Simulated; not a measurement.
Here is the system:

```
PbTe
1.0
    0.00000     0.00000    -4.63109
   -2.33355     3.30014    -2.31554
    2.33355     3.30014    -2.31554
Pb Te
1 1
Cartesian
  0.00000   3.30014  -4.63109
  0.00000   0.00000  -4.63109
```

No spin polarisation.

Calculations: PBE, no SOC, earlier PAW set. Γ-centred 9×9×9 mesh, Fermi–Dirac width 0.05 eV.

**Question.** Predict the gap character.

**Answer.** Indirect, S → R.

**Question.** What is the computed electron mass?

**Answer.** 0.32 mₑ along k, 0.11 mₑ across (at R).

**Question.** Estimate the band gap.

**Answer.** 0.81 eV.

A biaxial case was relaxed in a doubled cell and then solved in the primitive one. With Pb and Te present, leaving out spin-orbit coupling can change the band edges. The cells carry an imposed strain or load. Effective masses come from finite differences of ±0.01 Å⁻¹. Along k means along the line from Γ to the band edge. Whether these cells are dynamically stable was not tested. The cell was made from PbTe in the rock salt structure (space group Fm-3m, No. 225) by this change: biaxial strain +0.47 %, plane normal [110], relaxed out of plane.
